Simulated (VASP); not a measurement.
**TiC: stress against strain**

TiC (rock salt, Fm-3m, 10.178 Å³/atom and stress up to 0.10 GPa in the relaxed cell, cube axes along x, y and z) under an equal strain ε along x and y, with z held. PBE in VASP (plane waves, PAW), 600 eV, 18×18×18 Γ-centred mesh, Methfessel-Paxton smearing 0.10 eV; ions are relaxed, or left where forces stay under 0.02 eV/Å, within the symmetry of each cell. Stress is positive for a compressed cell.

Here s stands for strain and y for stress xx.

| strain (%) | stress xx (GPa) |
|---|---|
| -1.50 | 10.21 |
| -1.00 | 6.58 |
| -0.50 | 3.14 |
| 0.00 | -0.10 |
| 0.50 | -3.16 |
| 1.00 | -6.03 |
| 1.50 | -8.72 |
| 3.00 | ? |

Question: Fit y against s with a straight line, and predict the withheld value at s = 3.00.

Answer: Means: s 0, y 0.274. About the means, the sum of products is -44.155 and the sum of squares of s is 7.0000; the slope is their ratio. Least squares gives y = 0.274 - 6.3079·s. Residuals (row less fit): 0.474, -0.002, -0.288, -0.374, -0.280, 0.004, 0.468; standard error 0.386 (degrees of freedom: 5). The slope gives the elastic constants C11 + C12 = about 630 GPa. At the withheld row, y = 0.274 - 6.3079 × 3.0 = -18.650 GPa. The calculation gives -15.90 GPa, 2.750 GPa above the prediction (10.5 % of the range of y in the table with the withheld value included). The row lies outside the fitted rows, so this is an extrapolation. From the scatter of the fitted rows alone, a prediction at this place has a standard error of 0.602 GPa, so the miss is 4.6 times that.

A polynomial of degree 2 through the 12 other runs of the series gives -15.70 there, so most of the miss is curvature that the fit leaves out. In a metal these values are sensitive to mesh and smearing; energies are taken to zero smearing, stresses follow the free energy. The runs aren't spin-polarised. Rows are the converged runs of the series near zero and its far end; series whose fitted rows scatter by over a few per cent of the range, as at a crossing or softening among them, aren't shown in this form, nor equations of state whose B0' disagrees with the runs' pressures. Most that stay on the fit to the last digits aren't either.
